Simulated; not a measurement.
The parent structure is CsCaH3 in the cubic perovskite structure (space group Pm-3m, No. 221; a = 4.5405 Å; a cell from a computed database, its experimental status unchecked).

Levels (PAW): PBEsol (420 eV, spin-orbit coupling left out); HSE06 (420 eV, scalar-relativistic without spin-orbit coupling).

The geometry is relaxed with PBEsol.

- PBEsol lowest conduction level above the VBM at special points: M 2.88 eV; R 4.67 eV; X 4.73 eV; Γ 5.58 eV

### Question
Predict the lowest conduction level above the VBM at special points from HSE06.

### Answer
The lowest conduction level above the VBM at special points changes from M 2.88 eV; R 4.67 eV; X 4.73 eV; Γ 5.58 eV to M 4.26 eV; R 6.26 eV; X 6.04 eV; Γ 7.35 eV.

Single points use the geometry relaxed with PBEsol. The hybrid gap comes from the SCF mesh plus the semilocal run's edge points and a few special points and is an upper bound. The levels and masses belong to the bands next to the band gap. No phonon test of stability was made. Many cubic perovskites are stable only at high temperature; tilts and polar distortions were not tested.
